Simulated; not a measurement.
**SrZn2As2 (P-3m1, No. 164, 5 atoms in the cell; start mp-7770)**

Method: PBEsol+SOC (plane waves, PAW).

Run with plane-wave cutoff 520 eV, 12×12×6 k mesh (along the axes of the cell as run), Fermi–Dirac smearing 0.01 eV, PAW data made under PBE.

Cell (relaxed with PBEsol):

```
CELL_PARAMETERS angstrom
      4.18213     0.00000     0.00000
     -2.09107     3.62183     0.00000
      0.00000     0.00000     7.18519
ATOMIC_POSITIONS crystal
  Sr 0.00000 0.00000 0.00000
  Zn 0.66667 0.33333 0.37080
  Zn 0.33333 0.66667 0.62920
  As 0.66667 0.33333 0.72967
  As 0.33333 0.66667 0.27033
```

band gap: 0.23 eV (direct)

The result took about 14 core-minutes (a rough figure).

A start named mp-… is a Materials Project structure, which need not be a measured phase.
